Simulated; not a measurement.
**A computed series for SnS: carrier doping**

Consider SnS (space group Pnma, No. 62; a = 10.912 Å, b = 3.953 Å, c = 4.112 Å).

Carriers are added at fixed cell with a uniform background, and the atoms are relaxed; the Fermi–Dirac width is that of 300 K. At the two higher hole densities the atoms leave the Pnma arrangement and settle in one of higher symmetry, Immm (No. 71).

Computed with PBEsol-D3(BJ), no spin-orbit coupling.

```json
[
 {"change": "undoped", "gap between the host's bands": "0.30 eV", "largest internal atomic displacement": "–"},
 {"change": "electrons 5.0×10^21 cm⁻³", "gap between the host's bands": "0.12 eV", "largest internal atomic displacement": "0.064 Å"},
 {"change": "electrons 7.0×10^21 cm⁻³", "gap between the host's bands": "zero", "largest internal atomic displacement": "(withheld)"},
 {"change": "electrons 1.0×10^22 cm⁻³", "gap between the host's bands": "zero", "largest internal atomic displacement": "(withheld)"},
 {"change": "holes 5.0×10^21 cm⁻³", "gap between the host's bands": "(withheld)", "largest internal atomic displacement": "(withheld)"},
 {"change": "holes 7.0×10^21 cm⁻³", "gap between the host's bands": "zero", "largest internal atomic displacement": "0.955 Å"},
 {"change": "holes 1.0×10^22 cm⁻³", "gap between the host's bands": "zero", "largest internal atomic displacement": "0.955 Å"}
]
```

**Question.** Complete the table.

**Answer.** 
- electrons 7.0×10^21 cm⁻³, largest internal atomic displacement: 0.084 Å
- electrons 1.0×10^22 cm⁻³, largest internal atomic displacement: 0.109 Å
- holes 5.0×10^21 cm⁻³, gap between the host's bands: 0.46 eV
- holes 5.0×10^21 cm⁻³, largest internal atomic displacement: 0.036 Å

Charged cell with a jellium background: band edges are those of the host's band count, energies are not comparable with the neutral cell, and many-body gap narrowing is missing. Stability against distortions was not tested. All final runs are without spin polarisation. Gaps under 0.05 eV, about the width of the smearing, are given as zero.
